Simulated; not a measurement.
RbBr: response to strain

Consider RbBr in the rock salt structure (space group Fm-3m, No. 225; a = 7.0177 Å). Axes: x, y, z lie along the cube axes.

Strains are applied to the cell and any free atomic positions relax; under biaxial strain the out-of-plane vector relaxes too.

Calculations: DFT with PBE, PAW potentials and a 420 eV plane-wave cutoff, no spin-orbit coupling.

Notes on the quantities. energy relative to the base: free energy F.

| biaxial strain, plane normal [111], relaxed out of plane (%) | energy relative to the base (meV/atom) |
|---|---|
| -2.5 | 3.0 |
| -2.08 | 2.1 |
| -1.67 | ? |
| -1.25 | 0.7 |
| -0.83 | 0.3 |
| -0.42 | 0.1 |
| 0 | 0.0 |

Q: Fit ΔE = Aε² + Bε³ (ε in %) to the rows shown and predict the withheld row.

A: Least squares on the printed values gives A = 0.449 and B = -0.014 meV/atom (largest residual 0.0 meV/atom); this predicts 1.3 meV/atom, and the run gives 1.3 meV/atom, in agreement.

No phonon test of stability was made.
